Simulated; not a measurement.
Consider the following.

```yaml
crystal:
  lattice:
    - [0.00000, 3.09529, 3.09529]
    - [3.09529, 0.00000, 3.09529]
    - [3.09529, 3.09529, 0.00000]
  atoms:
    - { symbol: Ga, position: [0.00000, 0.00000, 0.00000] }
    - { symbol: Sb, position: [0.25000, 0.25000, 0.25000] }
```

Computed with r2SCAN with spin-orbit coupling, rigid bands (plane waves, PAW). Condition of this run: hydrostatic pressure of -1.8 GPa (compression positive) (the target of the relaxation). How the cell was made: cell and atoms relaxed with PBEsol, then loaded as said.

Task: Is this a good metal at this level?

Result: No. No gap is resolved, and few carriers conduct, as in a semimetal or a zero-gap semiconductor. N(E_F) = 0.00060 states/eV a cell at 300 K and the Drude plasma energy along the best axis is 0.108 eV, tens of times under that of a simple or noble metal.
